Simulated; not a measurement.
A self-consistent single point of Sr2Sb (I4/mmm, 6 atoms in the cell) with the unnamed code.

Method of the run: PBEsol, PAW files made with PBE (plane waves; the unnamed code).

The change in words: lattice scaled by 0.98. Reference geometry:
```xyz
6
Lattice="-2.5296 2.5296 8.9255 2.5296 -2.5296 8.9255 2.5296 2.5296 -8.9255" Properties=species:S:1:pos:R:3 pbc="T T T"
Sr     2.5296     0.0000     0.0000
Sr     0.0000     2.5296     0.0000
Sr     0.0000     0.0000     5.7464
Sr     0.0000     0.0000    12.1046
Sb     0.0000     0.0000     2.4040
Sb     0.0000     0.0000    15.4470
```

Reference input (self-consistent single point, DFT, PBEsol, plane waves, PAW files made with PBE): kpoints.mp_grid.grid = 4 4 4; hamiltonian.xc = pbesol; hamiltonian.pseudopotentials = {kind: paw} (the program's default PAW files); scf.occupations.method = fermi_dirac; scf.occupations.width = 0.1 eV. This run's input differs from it in these lines:

```diff
@@ -2,5 +2,5 @@
   lattice:
-    - [-2.529630, 2.529630, 8.925476]
-    - [2.529630, -2.529630, 8.925476]
-    - [2.529630, 2.529630, -8.925476]
+    - [-2.479037, 2.479037, 8.746966]
+    - [2.479037, -2.479037, 8.746966]
+    - [2.479037, 2.479037, -8.746966]
   atoms:
```

Log, with long lists cut:

```
SCF iter   1: F=—  HF=-26794.015983 eV  |F-HF|=—  |Δ(HF+E_count)|=         —  Δρ=3.98e-2  dr2=1.87e1  ethr=3.10e-3  ⟨swp⟩=14.2  Hψ=3428  notcnv=0
all-band conjugate gradients solve this SCF's bands
preconditioner: auto → Kerker (q_TF=auto, 2.263 Å⁻¹)
SCF iter   2: F=—  HF=-26791.572911 eV  |F-HF|=—  |Δ(HF+E_count)|=    2.44e0  Δρ=2.04e-2  dr2=5.78e0  ethr=3.10e-3  ⟨swp⟩=3.8  Hψ=1239  notcnv=0
   [... lines left out ...]
SCF iter   6: F=—  HF=-26790.600585 eV  |F-HF|=—  |Δ(HF+E_count)|=   9.22e-6  Δρ=1.22e-4  dr2=9.57e-5  ethr=1.29e-6  ⟨swp⟩=2.3  Hψ=854  notcnv=0
SCF iter   7: F=—  HF=-26790.600704 eV  |F-HF|=—  |Δ(HF+E_count)|=   1.20e-4  Δρ=3.21e-5  dr2=6.71e-6  ethr=1.37e-7  ⟨swp⟩=2.2  Hψ=791  notcnv=0
SCF iter   8: F=—  HF=-26790.600704 eV  |F-HF|=—  |Δ(HF+E_count)|=   8.37e-8  Δρ=9.21e-6  dr2=3.31e-7  ethr=9.59e-9  ⟨swp⟩=2.2  Hψ=728  notcnv=0
SCF iter   9: F=-26790.600704 eV  HF=-26790.600704 eV  |F-HF|=1.92e-9  |Δ(HF+E_count)|=   4.11e-8  Δρ=1.92e-6  dr2=1.16e-8  ethr=1.43e-10  ⟨swp⟩=12.6  Hψ=3193  notcnv=0
SCF 1 converged in 9 iterations: F = -26790.600704 eV  dr2 = 1.16e-8
Free energy (F): -26790.600704 eV
Internal energy: -26790.530119 eV  (E = F + TS)
E sigma→0 (E₀):  -26790.565412 eV
Entropy (-TS):   -0.070585 eV (-11.764 meV/atom)
Fermi energy:    8.379135 eV
--- Forces (eV/Å), atoms counted from 1 ---
  atom   1  Sr    -0.00000000     0.00000000     0.00000000
  atom   2  Sr    -0.00000000     0.00000000     0.00000000
  atom   3  Sr     0.00000000    -0.00000000    -0.01026350
  atom   4  Sr     0.00000000    -0.00000000     0.01026350
  atom   5  Sb    -0.00000000    -0.00000000    -0.03086981
  atom   6  Sb     0.00000000     0.00000000     0.03086981
--- Stress (GPa, compression-positive) ---
        0.166524       0.000000       0.000000
        0.000000       0.166524       0.000000
       -0.000000       0.000000       0.496879
  P = ⅓ Tr σ = 0.2766 GPa (2.766 kbar)
  The stress holds the Pulay correction. Without it, at fixed plane waves, as pw.x and ABINIT print it: P = 0.2709 GPa
```

The run converged in 9 iterations. Against the reference run the free energy drops by 8.7 meV/atom, the pressure goes from -1.43 to 0.28 GPa and the largest force goes from 0.074 to 0.031 eV/Å.

The starting cell comes from a database of computed structures (which also holds hypothetical and non-ambient phases and stackings), without a prior relaxation at this level. Its lattice was rescaled by a random factor within 2.5 % of one. For this run, on top of that: lattice scaled by 0.98. The unnamed code's pressure includes its estimate of the finite-basis (Pulay) stress. A gap is left out here, as mesh or smearing make it unsure.

Keys are those of the unnamed code.
